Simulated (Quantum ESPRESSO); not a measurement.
Quantum ESPRESSO is run on CoSb3 (Im-3, 16 atoms in the cell), and the run fails. The aim is a self-consistent single point with DFT, PBE, plane waves, PSlibrary PAW (PBE) pseudopotentials.

Input as run:

```fortran
&CONTROL
   calculation = 'scf'
   prefix = 'cosb3'
   outdir = './work'
   pseudo_dir = './'
   tprnfor = .true.
   tstress = .true.
/
&SYSTEM
   ibrav = 3
   celldm(1) = 16.936968969
   nat = 16
   ntyp = 2
   ecutwfc = 50
   ecutrho = 300
   occupations = 'smearing'
   smearing = 'gaussian'
   degauss = 0.0036749
   mixing_beta = 0.5
/
&ELECTRONS
   conv_thr = 1.0d-10
/
ATOMIC_SPECIES
Co    58.9332  Co.pbe-n-kjpaw_psl.1.0.0.UPF
Sb   121.7600  Sb.pbe-n-kjpaw_psl.1.0.0.UPF
ATOMIC_POSITIONS {angstrom}
Co   -2.240664500   -2.240664500    2.240664500
Co   -2.240664500    2.240664500    2.240664500
Co   -2.240664500    2.240664500   -2.240664500
Co    2.240664500    2.240664500    2.240664500
Sb    1.489145627    3.058596669    4.481329000
Sb   -5.970474627    1.422732331    0.000000000
Sb   -1.489145627    3.058596669    4.481329000
Sb   -2.992183373    1.422732331    0.000000000
Sb   -3.058596669    4.481329000   -1.489145627
Sb   -1.422732331    0.000000000    5.970474627
Sb   -3.058596669    4.481329000    1.489145627
Sb   -1.422732331    0.000000000    2.992183373
Sb   -4.481329000   -1.489145627    3.058596669
Sb    0.000000000    5.970474627    1.422732331
Sb   -4.481329000    1.489145627    3.058596669
Sb    0.000000000    2.992183373    1.422732331
K_POINTS {automatic}
5 5 5  0 0 0
```

Output (repeated stretches shortened):

```
     This program is part of the open-source Quantum ESPRESSO suite
     for quantum simulation of materials; please cite

 %%%%%%%%%%%%%%%%%%%%%%%%%%%%%%%%%%%%%%%%%%%%%%%%%%%%%%%%%%%%%%%%%%%%%%%%%%%%%%
     Error in routine  read_namelists (1):
      bad line in namelist &system: "   mixing_beta = 0.5" (error could be in the previous line)
 %%%%%%%%%%%%%%%%%%%%%%%%%%%%%%%%%%%%%%%%%%%%%%%%%%%%%%%%%%%%%%%%%%%%%%%%%%%%%%

     stopping ...
```

### Question
From the messages shown, name the fault and mend the input.

### Answer
The fault is a keyword in the wrong namelist. Each namelist knows its own keys alone. To fix it, move `mixing_beta` from `&SYSTEM` to `&ELECTRONS`. The program stopped before any SCF iteration.

The sound input it was made from differs as follows (other fixes are possible):
```diff
    degauss = 0.0036749
-   mixing_beta = 0.5
 /
 &ELECTRONS
    conv_thr = 1.0d-10
+   mixing_beta = 0.5
 /
```

With that input, the run converged in 28 iterations: free energy E − TS -65584.9125 eV; top of the valence band (on the code's own zero) 8.62 eV; gap on the k-point mesh 0.31 eV; pressure 4.64 GPa; largest force (vector length) 0.075 eV/Å (DFT, PBE, plane waves, PSlibrary PAW (PBE) pseudopotentials).

On the sound input: the starting cell comes from a database of computed structures (which also holds hypothetical and non-ambient phases and stackings), without a prior relaxation at this level. Its lattice was rescaled by a random factor within 2.5 % of one. Spin-orbit coupling is off. With a pressure of about 5 GPa the cell is away from its equilibrium volume at this level.
